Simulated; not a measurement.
## MoS2: Mo → W

Base system: MoS2 in the 3R-MoS2 type structure (space group R3m, No. 160; a = 3.153 Å, c = 17.994 Å (hexagonal axes); layered, stacked along the Cartesian z axis).

One thing is altered: every Mo is replaced by W; the structure is relaxed again.

Level of theory: PBE-D3(BJ)/PAW, no SOC, earlier PAW set. Γ-centred 12×12×12 mesh, Fermi–Dirac width 0.05 eV.

| quantity | base | changed | shift |
|---|---|---|---|
| volume per atom | 17.22 Å³ | 17.39 Å³ | +0.175 Å³ |
| lattice parameter a | 3.153 Å | 3.158 Å | +0.0044 Å |
| c/a ratio | 5.706 | 5.740 | +0.034 |
| space group | R3m (No. 160) | R3m (No. 160) | – |
| shortest interatomic distance | 2.399 Å | 2.407 Å | +0.008 Å |
| band gap | 0.77 eV | 0.91 eV | +0.14 eV |
| smallest direct gap | 1.77 eV | 1.91 eV | +0.149 eV |
| electron mass | – | 0.44 mₑ along c, 0.64 mₑ across (off the special points) | – |
| hole mass | 1.0 mₑ along k, 0.59 mₑ across (at T) | 0.85 mₑ along k, 0.55 mₑ across (at T) | – |

Cost of the whole job for the changed cell (relaxation, final SCF and bands): very roughly 100 core-seconds.

Spin-orbit coupling, missing from the scalar runs, can matter with W. Masses are band curvatures over ±0.01 Å⁻¹ around the edge. Along k means along the line from Γ to the band edge. Whether these cells are dynamically stable was not tested.
